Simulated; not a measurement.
The parent structure is CdSe in the zinc blende structure (space group F-43m, No. 216; a = 6.196 Å). Axes: x, y, z lie along the cube axes.

(Cell as relaxed with PBE.)

Levels (PAW, earlier PAW set): PBE (420 eV, without spin-orbit coupling); r2SCAN (500 eV, no spin-orbit coupling).

Each level relaxes its own structure.

```
base                      PBE    r2SCAN
-------------------  --------  --------
volume per atom      29.74 Å³  28.84 Å³
lattice parameter a   6.196 Å   6.133 Å
band gap              0.49 eV   1.03 eV
```

Modification: uniaxial stress, 2 GPa compression along x, with the cell and atoms free to relax against it.

```csv
quantity,PBE,r2SCAN
shift of the gap caused by the change,-0.25 eV,(withheld)
"valence-band top at Γ (three highest levels, from the VBM)","0.00, -0.39, -0.39 eV",(withheld)
energy relative to the base (free energy F),+26 meV/atom,(withheld)
band gap,0.25 eV,(withheld)
```

Given the PBE results, estimate those of r2SCAN.


- shift of the gap caused by the change, r2SCAN: -0.28 eV
- valence-band top at Γ (three highest levels, from the VBM), r2SCAN: 0.00, -0.47, -0.47 eV
- energy relative to the base (free energy F), r2SCAN: +33 meV/atom
- band gap, r2SCAN: 0.75 eV

PBE's shift of the gap caused by the change lies 0.03 eV above r2SCAN's; PBE's energy relative to the base lies 7.1 meV/atom below r2SCAN's; PBE's band gap lies 0.507 eV below r2SCAN's. Neither level is exact; r2SCAN is the comparison here, not a measurement.

Load acts through the strain it causes; cell and atoms are relaxed under it. Beyond what the load breaks, stability against distortions was not tested. A zero or small gap of CdSe under uniaxial stress, 2 GPa compression along x can be the functional's error rather than a property of the material.
